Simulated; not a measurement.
A dielectric-response calculation of PbO (P4/nmm, 4 atoms in the cell) with the program.

Method of the run: PBE (plane waves, PAW).

```
PbO
1.0
    3.99194     0.00000     0.00000
    0.00000     3.99194     0.00000
    0.00000     0.00000     5.03506
Pb O
2 2
Direct
  0.50000   0.00000   0.76500
  0.00000   0.50000   0.23500
  0.50000   0.50000   0.00000
  0.00000   0.00000   0.00000
```

Reference input (self-consistent single point, DFT, PBE, plane waves, default PAW files): basis.ecutwfc = 420 eV; kpoints.mp_grid.grid = 6 6 5; hamiltonian.xc = pbe; hamiltonian.pseudopotentials = {kind: paw} (the program's default PAW files); scf.occupations.method = fermi_dirac; scf.occupations.width = 0.02 eV. This run's input differs from it in these lines:

Input:
```diff
@@ -13,3 +13,3 @@
 kpoints:
-  mp_grid: { grid: [6, 6, 5] }
+  mp_grid: { grid: [5, 5, 4] }
 hamiltonian:
@@ -18,7 +18,4 @@
 scf:
-  occupations: { method: fermi_dirac, width: 0.02 }
-output:
-  forces: true
-  eigenvalues: true
-  stress: true
+  occupations: { method: fixed }
+dielectric: {}
```

Output, abridged:

```
SCF iter   1: F=—  HF=-24947.070155 eV  |F-HF|=—  |Δ(HF+E_count)|=         —  Δρ=1.60e-3  dr2=1.67e-3  ethr=1.77e-3  ⟨swp⟩=5.0  Hψ=3012  notcnv=0  defer=61
all-band conjugate gradients solve this SCF's bands
preconditioner: auto → Resta (q_TF=auto, 2.429 Å⁻¹)
SCF iter   2: F=—  HF=-24947.071431 eV  |F-HF|=—  |Δ(HF+E_count)|=   1.28e-3  Δρ=7.63e-4  dr2=2.59e-4  ethr=4.16e-6  ⟨swp⟩=2.5  Hψ=1832  notcnv=0  defer=64
   [... lines left out ...]
SCF iter   6: F=—  HF=-24947.071619 eV  |F-HF|=—  |Δ(HF+E_count)|=   2.64e-7  Δρ=5.88e-6  dr2=4.38e-8  ethr=1.23e-9  ⟨swp⟩=2.5  Hψ=1289  notcnv=0  defer=48
SCF iter   7: F=—  HF=-24947.071619 eV  |F-HF|=—  |Δ(HF+E_count)|=   6.56e-8  Δρ=1.76e-6  dr2=3.65e-9  ethr=1.10e-10  ⟨swp⟩=2.5  Hψ=1435  notcnv=0  defer=48
SCF iter   8: F=—  HF=-24947.071619 eV  |F-HF|=—  |Δ(HF+E_count)|=   4.70e-9  Δρ=4.32e-7  dr2=1.97e-10  ethr=9.14e-12  ⟨swp⟩=2.7  Hψ=1434  notcnv=0  defer=48
SCF iter   9: F=-24947.071619 eV  HF=-24947.071619 eV  |F-HF|=1.09e-11  |Δ(HF+E_count)|=  3.64e-10  Δρ=1.04e-7  dr2=1.03e-11  ethr=1.00e-12  ⟨swp⟩=5.6  Hψ=2833  notcnv=0
SCF 1 converged in 9 iterations: F = -24947.071619 eV  dr2 = 1.03e-11
DFPT response loops at Γ: preconditioner auto → Resta (q_TF=auto, 2.429 Å⁻¹)  ε∞=5.9 (no band partly filled) …
── the response to a field inside a basis, on 6×6×4 k-points: an SCF that follows is theirs, and a resumed run solves both again ──
Crystal: 4 atoms, lattice volume = 80.237 Å³
Bands: 21, of which v1, the nominal top of the filled ones, is band 20 counted from 1 (19 counted from 0)
k-points: 12 of 144
Initial density: handed on by an earlier stage of this run
Initial wavefunctions: pseudopotential atomic-orbital guess (no wavefunctions were taken with the density)
Eigensolver: Dense (12 Hₖ)
   [... lines left out ...]
Free energy (F): -24947.071619 eV
Fermi energy:    8.401858 eV
   [... lines left out ...]
         0.00000    0.00000   -2.26772
    site 3:
        -3.16740    0.00000    0.00000
         0.00000   -3.16740   -0.00000
         0.00000    0.00000   -2.26772
  Z* charge neutrality: 3.653e-3 e pre-enforcement
  solved inside a basis spanned on kpoints, on 6×6×4 k-points, its susceptibility summed on 10×10×8: ε∞ is read to err by 2.5e-2, Z* by 1.8e-2 e (field_mesh …
```

The first SCF converged in 9 iterations; with the second one, inside a basis, the run took 13.

Summary of the result:
* **Free energy E − TS (on the zero of these files)**: -24947.0716 eV
* **Top of the valence band (on the code's own zero)**: 8.40 eV
* **Gap on the 5×5×4 k-point mesh**: 1.73 eV (too wide, as this mesh misses the conduction-band minimum: the reference input's 6×6×5 mesh gives 1.27 eV)
* **ε∞, with the response solved on 6×6×4 k-points and the susceptibility summed on 10×10×8 (xx, yy, zz)**: 6.67, 6.67, 6.10
* **Born charges from the same response (mean of the diagonal, e)**: Pb 2.87, Pb 2.87, O -2.87, O -2.87

The starting cell has typed, rounded lattice constants, without a prior relaxation at this level. Its lattice was rescaled by up to half a per cent. Spin-orbit coupling is off.

Cost on one core of a shared machine: roughly 50 s.
